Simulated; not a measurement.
Short convergence ladders for Rb2S (Fm-3m, 3 atoms in the cell)

```xyz
3
Lattice="0.0000 3.9003 3.9003 3.9003 0.0000 3.9003 3.9003 3.9003 0.0000" Properties=species:S:1:pos:R:3 pbc="T T T"
Rb     5.8505     5.8505     5.8505
Rb     1.9502     1.9502     1.9502
S      0.0000     0.0000     0.0000
```

Base method: LDA (PW92), default PAW files made with PBE (plane waves).

Base settings: basis.ecutwfc = 30.9 Ry; kpoints.mp_grid.grid = 6 6 6; hamiltonian.xc = lda; hamiltonian.pseudopotentials = {kind: paw} (the program's default PAW files); scf.occupations.method = fermi_dirac; scf.occupations.width = 0.0037 Ry.

The count of work is k-points × plane waves × bands × iterations; it is no time. Core times come from one kind of shared machine, to one figure; runs under 30 s give none.

**Zone-centre phonons against the cutoff**

In this ladder: scf.occupations.method = fixed; scf.occupations.width = default; phonons.method = dfpt; phonons.dielectric = true; phonons.rigid_motions = translations.

The mesh stays at the base's, so the ladder's end is converged at best in this setting alone.

Frequencies are those of the unrelaxed cell, without the LO-TO term of polar crystals.

Only quantities that move along the ladder and can be compared are tabulated.

```csv
basis.ecutwfc,highest zone-centre frequency (cm⁻¹)
15.4 Ry,123.2
18.4 Ry,127.9
21.7 Ry,127.2
26.1 Ry,126.9
30.9 Ry,126.9
37.1 Ry,127.0
46.3 Ry,127.0
```

Coarsest basis.ecutwfc that holds the highest zone-centre frequency within 2 cm⁻¹ of the last step, with all finer ones: 18.4 Ry; the step before is off by 3.7 cm⁻¹.

**The dielectric constant against the mesh**

In this ladder: scf.occupations.method = fixed; scf.occupations.width = default; dielectric = true; dielectric.field_mesh = kpoints.

Only quantities that move along the ladder and can be compared are tabulated.

| kpoints.mp_grid.grid | mean ε∞ | core time / last (rough) |
|---|---|---|
| 2 2 2 | 2.928 | – |
| 3 3 3 | 3.227 | – |
| 4 4 4 | 3.302 | – |
| 5 5 5 | 3.319 | – |
| 6 6 6 | 3.324 | – |
| 7 7 7 | 3.325 | – |
| 9 9 9 | 3.326 | 0.6 |
| 11 11 11 | 3.326 | 0.9 |
| 13 13 13 | 3.326 | 1 |

Coarsest kpoints.mp_grid.grid that holds the mean ε∞ within 0.2 of the last step, with all finer ones: 3 3 3; the step before is off by 0.40.

**The size of the supercell around a displaced atom**

On Rb2S (Fm-3m, 6 atoms in the cell), and larger cells.

Steps: 2 x 1 x 1 supercell, one Rb atom moved by 0.02 angstrom along z; 2 x 2 x 1 supercell, one Rb atom moved by 0.02 angstrom along z; and so on, with the mesh thinned in proportion.

Only quantities that move along the ladder and can be compared are tabulated.

| atoms | largest change of a force by the displacement (eV/Å) | count of work / last |
|---|---|---|
| 6 | 0.0274 | 0.082 |
| 12 | 0.0295 | 0.16 |
| 24 | 0.0289 | 0.31 |
| 36 | 0.0290 | 1.0 |

Smallest size that holds the largest change of a force by the displacement within 0.001 eV/Å of the last step, with all finer ones: 12, at 0.16 of the last step's count of work; the step before is off by 0.0016 eV/Å.

On the base run: the starting cell comes from a database of computed structures (which also holds hypothetical and non-ambient phases and stackings), without a prior relaxation at this level. Its lattice was rescaled by up to half a per cent.

Left out of this page: 2 runs of the series stopped by limits of time or memory.

Keys are those of the program.
